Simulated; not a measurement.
Consider Zn in the hcp (Mg type) structure (space group P6_3/mmc, No. 194; relaxed with 0.1 eV smearing).

```xyz
2
Lattice="2.6129 0.0000 0.0000 -1.3065 2.2629 0.0000 0.0000 0.0000 4.7815" Properties=species:S:1:pos:R:3 pbc="T T T"
Zn     1.3065     0.7543     3.5861
Zn     0.0000     1.5086     1.1954
```

Cartesian axes are those of the cell as printed.

Method: PBEsol, PAW, cutoff 420 eV, no spin-orbit coupling, Γ-centred k-meshes of 25×25×13 (unstrained) and 25×25×12 (strained), 0.1 eV Fermi-Dirac smearing.

It is then changed as follows: biaxial strain +2.00 %, plane normal [001], relaxed out of plane (Cartesian); in-plane vectors clamped, the third vector and the atoms free.

Question: How does this affect the out-of-plane strain?

Answer: The out-of-plane strain amounts to -3.25 %.

Question: Estimate the effect on the in-plane stress.

Answer: The mean in-plane stress (compression positive) comes out as -2.1 GPa.

The c axis of zinc is soft and depends strongly on k-mesh and smearing: with 20×20×10 and 0.05 eV the unstrained cell relaxes to c = 4.657 Å instead of 4.781 Å. The out-of-plane strain therefore holds for the settings given and may shift with them.

Whether these cells are dynamically stable was not tested.
